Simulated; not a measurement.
Start from CaAlSiH (space group P3m1, No. 156; a = 4.1426 Å, c = 4.6993 Å; a cell from a computed database, its experimental status unchecked).

(Cell as relaxed with PBE.)

Levels (PAW, earlier PAW set): PBE (420 eV, no spin-orbit coupling); r2SCAN (500 eV, without spin-orbit coupling).

Each level relaxes its own structure.

| base | PBE | r2SCAN |
|---|---|---|
| volume per atom | 17.46 Å³ | 17.43 Å³ |
| lattice parameter a | 4.143 Å | 4.126 Å |
| band gap | 0.36 eV | 0.64 eV |

Modification: a hydrostatic pressure of 0.9 GPa.

```csv
quantity,PBE,r2SCAN
gap character,"indirect, A → k = (0, 0.444, 0.143) in the run's primitive reciprocal basis","indirect, A → M"
lattice parameter a,4.130 Å,4.113 Å
band gap,0.33 eV,0.61 eV
```

They disagree on the gap character; PBE's lattice parameter a lies 0.017 Å above r2SCAN's (0.4 %); PBE's band gap lies 0.28 eV below r2SCAN's. Neither level is exact; r2SCAN is the comparison here, not a measurement.

Load acts through the strain it causes; cell and atoms are relaxed under it. Stability against distortions was not tested.
